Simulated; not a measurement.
Start of a relaxation of Si0.25Ge0.75 (zinc blende type, (001) cell of 16 atoms) strained to Ge (held in plane at the lattice of Ge; the alloy is one fixed pattern in a 16-atom cell, repeated, and so ordered):

```
CELL_PARAMETERS angstrom
      8.15530     0.00000     0.00000
      0.00000     8.15530     0.00000
      0.00000     0.00000     5.62760
ATOMIC_POSITIONS crystal
  Ge 0.00000 0.00000 0.00000
  Ge 0.00000 0.50000 0.00000
  Ge 0.50000 0.00000 0.00000
  Ge 0.50000 0.50000 0.00000
  Ge 0.25000 0.00000 0.25000
  Si 0.25000 0.50000 0.25000
  Ge 0.75000 0.00000 0.25000
  Si 0.75000 0.50000 0.25000
  Si 0.25000 0.25000 0.50000
  Ge 0.25000 0.75000 0.50000
  Si 0.75000 0.25000 0.50000
  Ge 0.75000 0.75000 0.50000
  Ge 0.00000 0.25000 0.75000
  Ge 0.00000 0.75000 0.75000
  Ge 0.50000 0.25000 0.75000
  Ge 0.50000 0.75000 0.75000
```

Calculation: PBE (plane waves to 420 eV, PAW). Scalar-relativistic, without spin–orbit coupling. Its k-point mesh 4×4×6, Fermi–Dirac width 0.01 eV.

Held fixed: cell quantities a, b, angles; free forces relaxed under 0.015 eV/Å.

### Question
What does it relax into, and how much energy is released?

### Answer
The energy falls by 0.125 eV, and the end has space group P2/m, which the start had and the run cannot lower.

```
CELL_PARAMETERS angstrom
      8.15530     0.00000     0.00000
      0.00000     8.15530     0.00000
      0.00000     0.00000     5.61071
ATOMIC_POSITIONS crystal
  Ge 0.00000 0.00266 0.99677
  Ge 0.00000 0.49722 0.00956
  Ge 0.50000 0.00266 0.99677
  Ge 0.50000 0.49722 0.00956
  Ge 0.25000 0.00467 0.25279
  Si 0.25000 0.49545 0.25345
  Ge 0.75000 0.00467 0.25279
  Si 0.75000 0.49545 0.25345
  Si 0.25000 0.25455 0.49655
  Ge 0.25000 0.74533 0.49721
  Si 0.75000 0.25455 0.49655
  Ge 0.75000 0.74533 0.49721
  Ge 0.00000 0.25278 0.74044
  Ge 0.00000 0.74734 0.75323
  Ge 0.50000 0.25278 0.74044
  Ge 0.50000 0.74734 0.75323
```
